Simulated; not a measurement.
The parent structure is MgS in the rock salt structure (space group Fm-3m, No. 225; a = 5.182 Å).

Modification: a fraction x = 0.5 of the S sites is given to O, ordered in a cell of 8 atoms (starting symmetry Pmmn) and fully relaxed.

The other end (x = 1) is MgO in the rock salt structure (space group Fm-3m, No. 225): 9.36 Å³/atom, gap 4.62 eV.

Levels (PAW): PBEsol (420 eV, without spin-orbit coupling); HSE06 (420 eV, spin-orbit coupling left out).

The geometry is relaxed with PBEsol.

| Quantity | Value |
|---|---|
| PBEsol band gap | 1.64 eV |

### Question
How does going to HSE06 change the band gap?

### Answer
The band gap rises by 1.22 eV to 2.86 eV.

Single points use the geometry relaxed with PBEsol. HSE06 was sampled on its mesh, a few special points and the semilocal edge points, so its gap is an upper bound. These are small ordered cells, not random alloys; other orderings at the same x differ. No phonon test of stability was made.
